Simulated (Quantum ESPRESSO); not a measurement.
Input and output of a self-consistent single point for the (001) slab of Zn (cut from a parent of space group no. 194; 6 atoms in the cell) (Quantum ESPRESSO)

Level of theory: PBE, PSlibrary PAW (PBE) pseudopotentials (plane waves; Quantum ESPRESSO).

This input was run:

```fortran
&control
   calculation = 'scf'
   prefix = 'pwscf'
   outdir = './out'
   pseudo_dir = './'
   tprnfor = .true.
   tstress = .true.
/
&system
   ibrav = 4
   A = 2.6371050448
   C = 28.1829000000
   nat = 6
   ntyp = 1
   ecutwfc = 50
   ecutrho = 300
   occupations = 'smearing'
   smearing = 'marzari-vanderbilt'
   degauss = 0.0099958
/
&electrons
   conv_thr = 1e-10
   mixing_beta = 0.4
   mixing_mode = 'local-TF'
/
ATOMIC_SPECIES
Zn    65.3800  Zn.pbe-dn-kjpaw_psl.1.0.0.UPF
ATOMIC_POSITIONS angstrom
Zn    0.0000000000    1.5225333075    7.9999979940
Zn    1.3185525224    0.7612666537   10.4366069793
Zn    0.0000000000    1.5225333075   12.8731455073
Zn    1.3185525224    0.7612666537   15.3097544927
Zn    0.0000000000    1.5225333075   17.7462930207
Zn    1.3185525224    0.7612666537   20.1829020060
K_POINTS automatic
8 8 1  0 0 0
```

The program printed (abridged):

```
     file Zn.pbe-dn-kjpaw_psl.1.0.0.UPF: wavefunction(s)  4S 3D renormalized
     G-vector sticks info
     --------------------
     sticks:   dense  smooth     PW     G-vecs:    dense   smooth      PW
     Sum         511     349    109               100619    54887    9481

     bravais-lattice index     =            4
     lattice parameter (alat)  =       4.9834  a.u.
     unit-cell volume          =    1145.4279 (a.u.)^3
     number of atoms/cell      =            6
     number of atomic types    =            1
     number of electrons       =        72.00
     number of Kohn-Sham states=           43
     kinetic-energy cutoff     =      50.0000  Ry
     charge density cutoff     =     300.0000  Ry
     scf convergence threshold =      1.0E-10
     mixing beta               =       0.4000
     number of iterations used =            8  local-TF  mixing
     Exchange-correlation= SLA  PW   PBX  PBC
                           (   1   4   3   4   0   0   0)

     crystal axes: (cart. coord. in units of alat)
               a(1) = (   1.000000   0.000000   0.000000 )
               a(2) = (  -0.500000   0.866025   0.000000 )
               a(3) = (   0.000000   0.000000  10.687060 )

     reciprocal axes: (cart. coord. in units 2 pi/alat)
               b(1) = (  1.000000  0.577350 -0.000000 )
               b(2) = (  0.000000  1.154701  0.000000 )
               b(3) = (  0.000000 -0.000000  0.093571 )

     ./Zn.pbe-dn-kjpaw_psl.1.0.0.UPF
     Pseudo is Projector augmented-wave + core cor, Zval = 12.0
     Shape of augmentation charge: PSQ
     Using radial grid of 1201 points,  6 beta functions with:
     Q(r) pseudized with 0 coefficients

     atomic species   valence    mass     pseudopotential
     Zn               12.00    65.38000     Zn( 1.00)

     12 Sym. Ops., with inversion, found

   Cartesian axes

     site n.     atom                  positions (alat units)
         1        Zn     tau(   1) = (   0.0000000   0.5773503   3.0336289  )
         2        Zn     tau(   2) = (   0.5000000   0.2886751   3.9576000  )
         3        Zn     tau(   3) = (   0.0000000   0.5773503   4.8815445  )
         4        Zn     tau(   4) = (   0.5000000   0.2886751   5.8055156  )
         5        Zn     tau(   5) = (   0.0000000   0.5773503   6.7294600  )
         6        Zn     tau(   6) = (   0.5000000   0.2886751   7.6534312  )

     number of k points=    10  Marzari-Vanderbilt smearing, width (Ry)=  0.0100
                       cart. coord. in units 2pi/alat
        k(    1) = (   0.0000000   0.0000000   0.0000000), wk =   0.0312500
        k(    2) = (   0.0000000   0.1443376   0.0000000), wk =   0.1875000
        k(    3) = (   0.0000000   0.2886751   0.0000000), wk =   0.1875000
   [... 7 lines left out ...]

     Dense  grid:   100619 G-vectors     FFT dimensions: (  27,  27, 300)

     Smooth grid:    54887 G-vectors     FFT dimensions: (  24,  24, 240)

     Initial potential from superposition of free atoms

     starting charge      71.9786, renormalised to      72.0000

     negative rho (up, down):  4.071E-04 0.000E+00

     Self-consistent Calculation

     iteration #  1     ecut=    50.00 Ry     beta= 0.40
     Davidson diagonalization with overlap
     ethr =  1.00E-02,  avg # of iterations =  5.1

     Threshold (ethr) on eigenvalues was too large:
     Diagonalizing with lowered threshold

     Davidson diagonalization with overlap
     ethr =  1.93E-04,  avg # of iterations =  4.2

     negative rho (up, down):  4.318E-05 0.000E+00

     total energy              =   -1462.30445679 Ry
     estimated scf accuracy    <       0.14073667 Ry

     iteration #  2     ecut=    50.00 Ry     beta= 0.40
     Davidson diagonalization with overlap
     ethr =  1.95E-04,  avg # of iterations =  1.3

     negative rho (up, down):  2.622E-07 0.000E+00

     total energy              =   -1462.29710440 Ry
     estimated scf accuracy    <       0.09197562 Ry

     iteration #  3     ecut=    50.00 Ry     beta= 0.40
     Davidson diagonalization with overlap
     ethr =  1.28E-04,  avg # of iterations =  3.0

     negative rho (up, down):  6.876E-08 0.000E+00

     total energy              =   -1462.29568174 Ry
     estimated scf accuracy    <       0.02572517 Ry

   [... 15 blocks of this kind left out ...]

     iteration # 19     ecut=    50.00 Ry     beta= 0.40
     Davidson diagonalization with overlap
     ethr =  5.44E-13,  avg # of iterations =  2.4

     negative rho (up, down):  5.309E-04 0.000E+00

     total energy              =   -1462.29650627 Ry
     estimated scf accuracy    <          1.3E-10 Ry

     iteration # 20     ecut=    50.00 Ry     beta= 0.40
     Davidson diagonalization with overlap
     ethr =  1.76E-13,  avg # of iterations =  2.2

     negative rho (up, down):  5.306E-04 0.000E+00

     End of self-consistent calculation

          k = 0.0000 0.0000 0.0000 (  6911 PWs)   bands (ev):

    -6.3576  -5.9101  -5.3207  -4.7814  -4.5285  -4.5052  -3.7441  -3.6828
    -3.5586  -3.5378  -3.5378  -3.5123  -3.5123  -3.4461  -3.4461  -3.4458
    -3.4458  -3.4082  -3.4082  -3.4060  -3.4060  -3.0903  -3.0903  -3.0179
    -3.0153  -3.0153  -2.9719  -2.9719  -2.9400  -2.9400  -2.8660  -2.8660
    -2.8592  -2.8592  -1.8385  -0.1304   1.2426   3.5859   5.7262   7.3371
     7.7501   8.8129   8.8527

          k = 0.0000 0.1443 0.0000 (  6887 PWs)   bands (ev):

    -5.8928  -5.4576  -4.9026  -4.4617  -4.2934  -4.2872  -3.7114  -3.6642
    -3.6257  -3.5821  -3.5515  -3.5026  -3.4980  -3.4602  -3.4509  -3.4286
    -3.4066  -3.3395  -3.3380  -3.3370  -3.3042  -3.3009  -3.2326  -3.1261
    -3.1144  -3.0837  -3.0452  -3.0253  -2.9937  -2.9497  -2.8806  -2.8697
    -2.8593  -2.4597  -1.3687   0.2422   1.8761   4.0501   6.1648   7.7745
     8.2024   9.2621   9.2972

   [... 8 blocks of this kind left out ...]

     the Fermi energy is     3.9902 ev

!    total energy              =   -1462.29650627 Ry
     estimated scf accuracy    <          9.9E-12 Ry
     smearing contrib. (-TS)   =      -0.00038423 Ry
     internal energy E=F+TS    =   -1462.29612204 Ry

     The total energy is F=E-TS. E is the sum of the following terms:
     one-electron contribution =   -6713.71181662 Ry
     hartree contribution      =    3438.15193777 Ry
     xc contribution           =    -283.08024776 Ry
     ewald contribution        =    2668.97298289 Ry
     one-center paw contrib.   =    -572.62897832 Ry

     convergence has been achieved in  20 iterations

     negative rho (up, down):  5.306E-04 0.000E+00

     Forces acting on atoms (cartesian axes, Ry/au):

     atom    1 type  1   force =     0.00000000   -0.00000000   -0.00402551
     atom    2 type  1   force =     0.00000000   -0.00000000    0.01049706
     atom    3 type  1   force =     0.00000000   -0.00000000   -0.00221267
     atom    4 type  1   force =     0.00000000    0.00000000    0.00221267
     atom    5 type  1   force =     0.00000000    0.00000000   -0.01049706
     atom    6 type  1   force =     0.00000000    0.00000000    0.00402551

     Total force =     0.016204     Total SCF correction =     0.000010

     negative rho (up, down):  5.306E-04 0.000E+00
          total   stress  (Ry/bohr**3)                   (kbar)     P=       -7.90
  -0.00002628  -0.00000000   0.00000000           -3.87       -0.00        0.00
  -0.00000000  -0.00002628   0.00000000           -0.00       -3.87        0.00
   0.00000000  -0.00000000  -0.00010863            0.00       -0.00      -15.98

   JOB DONE.
```

The run converged in 20 iterations.

The starting cell comes from a database of computed structures (which also holds hypothetical and non-ambient phases and stackings), without a prior relaxation at this level. The slab is cut from that crystal, and its faces are unrelaxed. Its lattice was rescaled in the plane by a random factor within 2.5 % of one.

Cost on one core of a shared machine: roughly 3 min.
